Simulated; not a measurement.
FeS2, pressure series

Take FeS2 (space group Pa-3, No. 205; non-magnetic) as the base.

```yaml
crystal:
  lattice:
    - [5.40285, 0.00000, 0.00000]
    - [0.00000, 5.40285, 0.00000]
    - [0.00000, 0.00000, 5.40285]
  atoms:
    - { symbol: Fe, position: [0.00000, 0.00000, 0.00000] }
    - { symbol: Fe, position: [0.50000, 0.50000, 0.00000] }
    - { symbol: Fe, position: [0.00000, 0.50000, 0.50000] }
    - { symbol: Fe, position: [0.50000, 0.00000, 0.50000] }
    - { symbol: S, position: [0.38500, 0.38500, 0.38500] }
    - { symbol: S, position: [0.88500, 0.11500, 0.61500] }
    - { symbol: S, position: [0.61500, 0.88500, 0.11500] }
    - { symbol: S, position: [0.11500, 0.61500, 0.88500] }
    - { symbol: S, position: [0.61500, 0.61500, 0.61500] }
    - { symbol: S, position: [0.11500, 0.88500, 0.38500] }
    - { symbol: S, position: [0.38500, 0.11500, 0.88500] }
    - { symbol: S, position: [0.88500, 0.38500, 0.11500] }
```

Cell and atoms are relaxed at each pressure.

Calculations: r2SCAN (PAW; 500 eV plane waves; spin-orbit coupling left out).

Notes on the quantities. band gap: an upper bound: an edge found on the path is not a true extremum; the base alone; enthalpy: H = E + PV relative to the base's energy.

| change | band gap | shortest interatomic distance | enthalpy |
|---|---|---|---|
| base | 0.92 eV | 2.152 Å | – |
| pressure 3 GPa | 0.89 eV | 2.145 Å | +0.24 eV/atom |
| pressure 5 GPa | 0.86 eV | 2.140 Å | +0.40 eV/atom |
| pressure 7.5 GPa | 0.84 eV | 2.134 Å | +0.60 eV/atom |
| pressure 10 GPa | 0.81 eV | 2.128 Å | +0.80 eV/atom |

Load acts through the strain it causes; cell and atoms are relaxed under it. Whether these cells are dynamically stable was not tested. Competing high-pressure phases were not computed. Seeded moments were not kept for the base. All final runs are without spin polarisation.
